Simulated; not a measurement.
Starting structure for H2 on the (0001) surface of alpha quartz (every outer O closed by H; a constructed slab, bottom: O), one in a cell of 22 Å², started at the site 'top H'.

Host crystal: alpha quartz, with a band gap (PBE, scalar-relativistic without spin-orbit coupling).

```yaml
crystal:
  lattice:
    - [5.02113, 0.00000, 0.00000]
    - [-2.51056, 4.34842, 0.00000]
    - [0.00000, 0.00000, 30.50000]
  atoms:
    - { symbol: O, position: [0.61978, 0.80781, 0.34787] }
    - { symbol: O, position: [0.35598, 0.17901, 0.35243] }
    - { symbol: Si, position: [0.46640, 0.49762, 0.37938] }
    - { symbol: O, position: [0.14321, 0.45364, 0.39834] }
    - { symbol: O, position: [0.70545, 0.56648, 0.41985] }
    - { symbol: Si, position: [0.98202, 0.52325, 0.43960] }
    - { symbol: O, position: [0.23799, 0.83134, 0.46449] }
    - { symbol: O, position: [0.83354, 0.24073, 0.47464] }
    - { symbol: Si, position: [0.51690, 0.00038, 0.49976] }
    - { symbol: O, position: [0.59326, 0.76001, 0.52486] }
    - { symbol: O, position: [0.40720, 0.16944, 0.53505] }
    - { symbol: Si, position: [0.45932, 0.47761, 0.55991] }
    - { symbol: O, position: [0.13951, 0.43438, 0.57966] }
    - { symbol: O, position: [0.69018, 0.54735, 0.60117] }
    - { symbol: Si, position: [0.96937, 0.50332, 0.62013] }
    - { symbol: O, position: [0.17759, 0.82191, 0.64708] }
    - { symbol: O, position: [0.81252, 0.19309, 0.65164] }
    - { symbol: H, position: [0.84452, 0.91680, 0.34590] }
    - { symbol: H, position: [0.47675, 0.07390, 0.34935] }
    - { symbol: H, position: [0.40347, 0.92702, 0.65016] }
    - { symbol: H, position: [0.92832, 0.08415, 0.65360] }
    - { symbol: H, position: [0.85264, 0.08415, 0.71458] }
    - { symbol: H, position: [0.00400, 0.08415, 0.71458] }
```

These are PBE with D3(BJ) dispersion (plane waves to 420 eV, PAW) values and carry that method's errors.

Set-up: 23 atoms, 9.4 Å thick at the start with caps and adatoms under the adsorbate (thin: gaps and levels are the slab's own); mesh 5x5x1; 0.01 eV smearing; dipole correction on; 10 atoms held, the rest relaxed; no symmetry held; no spin, no spin-orbit, no U. Held atoms (counted from 1): 1, 2, 3, 4, 5, 6, 7, 8, 18, 19.

Task: Which atoms move most when this structure relaxes, how far, and what energy is gained?

Result: the energy falls by 0.31 eV. At the end no host atom lies within bonding distance. In D3-corrected PBE this state lies 0.03 eV over the lowest of the starts that converged ('top H #2'). Moves over a fifth of the largest (Å, atoms counted from 1):

```json
[
 {"atom": "H22", "Δx": "0.63", "Δy": "-0.70", "Δz": "0.74"},
 {"atom": "H23", "Δx": "0.44", "Δy": "-0.99", "Δz": "0.36"}
]
```

Path of the relaxation:

| step | E − E_final (eV) | largest force component (eV/Å) |
|---|---|---|
| 1 | 0.306 | 0.859 |
| 3 | 0.054 | 0.219 |
| 5 | 0.010 | 0.061 |
| 8 | 0.004 | 0.164 |
| 12 | 0.002 | 0.160 |
| 14 | 0.001 | 0.009 |
| 16 | 0.001 | 0.089 |
| 18 | 0.000 | 0.013 |
